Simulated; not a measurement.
**Response to strain in Ca3BiN**

Start from Ca3BiN in the anti-perovskite structure (space group Pm-3m, No. 221).

```
CELL_PARAMETERS angstrom
      4.84409     0.00000     0.00000
      0.00000     4.84409     0.00000
      0.00000     0.00000     4.84409
ATOMIC_POSITIONS crystal
  Ca 0.50000 0.00000 0.50000
  Ca 0.00000 0.50000 0.50000
  Ca 0.50000 0.50000 0.00000
  Bi 0.00000 0.00000 0.00000
  N  0.50000 0.50000 0.50000
```

Cartesian axes are those of the cell as printed.

Strains are applied to the cell and any free atomic positions relax; under biaxial strain the out-of-plane vector relaxes too.

Levels (PAW): PBEsol (420 eV, no SOC); HSE06 (420 eV, scalar-relativistic without spin-orbit coupling).

Band gaps by level, all at the geometries relaxed with PBEsol:

```csv
case,PBEsol,HSE06
base,0.31 eV,1.03 eV
"biaxial strain −1.40 %, plane normal [001], relaxed out of plane",0.21 eV,0.92 eV
"biaxial strain +1.09 %, plane normal [001], relaxed out of plane",0.27 eV,0.98 eV
"biaxial strain −0.36 %, plane normal [110], relaxed out of plane",0.29 eV,1.00 eV
"strain tensor (xx, yy, zz, yz, xz, xy) = (−0.09, −1.67, +2.44, −0.07, +0.20, −1.90) %",0.12 eV,0.83 eV
```

Single points use the geometry relaxed with PBEsol. Spin-orbit coupling, missing from the scalar runs, can matter with Bi. Stability against distortions was not tested. A zero or small gap of Ca3BiN under biaxial strain −1.40 %, plane normal [001], relaxed out of plane, Ca3BiN under biaxial strain +1.09 %, plane normal [001], relaxed out of plane, Ca3BiN under biaxial strain −0.36 %, plane normal [110], relaxed out of plane and Ca3BiN under strain tensor (xx, yy, zz, yz, xz, xy) = (−0.09, −1.67, +2.44, −0.07, +0.20, −1.90) % can be the functional's error rather than a property of the material.
